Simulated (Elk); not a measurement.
# Short convergence ladders for Sr (Fm-3m, 1 atom in the cell)

```
Sr
1.0
    0.00000     3.03088     3.03088
    3.03088     0.00000     3.03088
    3.03088     3.03088     0.00000
Sr
1
Direct
  0.00000   0.00000   0.00000
```

Base method: PBE, all-electron FP-LAPW, Elk's shipped species files, default APW+lo basis (Elk 10.2.4).

Base settings: xctype = 20; rgkmax = 7; stype = 3; swidth = 0.00367493 Ha; ngridk = 7 7 7.

**The density cutoff**

The second cell is the first with its lattice scaled by 0.98.

The mesh stays at the base's, so the ladder's end is converged at best in this setting alone.

Only quantities that move along the ladder and can be compared are tabulated.

```csv
gmaxvr,free energy less the last step's (meV/atom),energy of the compressed cell less the first (meV/atom)
5.4 1/bohr,-0.62,1.56
6 1/bohr,-0.94,2.27
6.6 1/bohr,0.70,3.25
7.6 1/bohr,1.96,2.72
8.5 1/bohr,0.70,2.91
9.3 1/bohr,0.68,2.91
10.8 1/bohr,0.00,2.96
```

Coarsest gmaxvr that holds the free energy within 0.5 meV/atom: not settled: the last two steps still differ by 0.68 meV/atom, over half the tolerance, so the ladder does not show it.

Coarsest gmaxvr that holds the energy of the compressed cell less the first within 0.2 meV/atom of the last step, with all finer ones: 8.5 1/bohr; the step before is off by 0.24 meV/atom.

The energy difference between the two cells stays within 1 meV/atom of the last step's from 6 1/bohr on, the total only from 8.5 1/bohr on. At 7.6 1/bohr most of the error is common to both cells and cancels, but at 5.4 1/bohr the difference is further from its last step than the total is.

**The setting gmaxvr**

The mesh stays at the base's, so the ladder's end is converged at best in this setting alone.

Only quantities that move along the ladder and can be compared are tabulated.

| gmaxvr | free energy less the last step's (meV/atom) |
|---|---|
| 8 1/bohr | 4.82 |
| 10 1/bohr | 3.22 |
| 12 1/bohr | 2.64 |
| 14 1/bohr | 2.15 |
| 16 1/bohr | 1.73 |
| 20 1/bohr | 0.71 |
| 24 1/bohr | 0.00 |

State of the free energy at the end of the ladder: still drifting one way, by 1.7 meV/atom over the last two steps, so the last step is no safe reference.

**The setting lmaxo**

The mesh stays at the base's, so the ladder's end is converged at best in this setting alone.

Only quantities that move along the ladder and can be compared are tabulated.

| lmaxo | free energy less the last step's (meV/atom) |
|---|---|
| 3 | 6.17 |
| 4 | 2.04 |
| 5 | 1.38 |
| 7 | 0.44 |
| 8 | 0.00 |

Coarsest lmaxo in the table that holds the free energy within 1 meV/atom of the last step, with all finer ones: 7; at 5 it is off by 1.4 meV/atom. The base's own value, 6, is not in the table and may suffice too.

On the base run: the starting cell has typed, rounded lattice constants, without a prior relaxation at this level. Its lattice was rescaled by up to half a per cent. Values depend on the basis (sphere radii, cutoffs, local orbitals), which need not be converged.

Left out of this page: 2 runs of the series outside the window shown, repeating another row's setting, or not comparable.
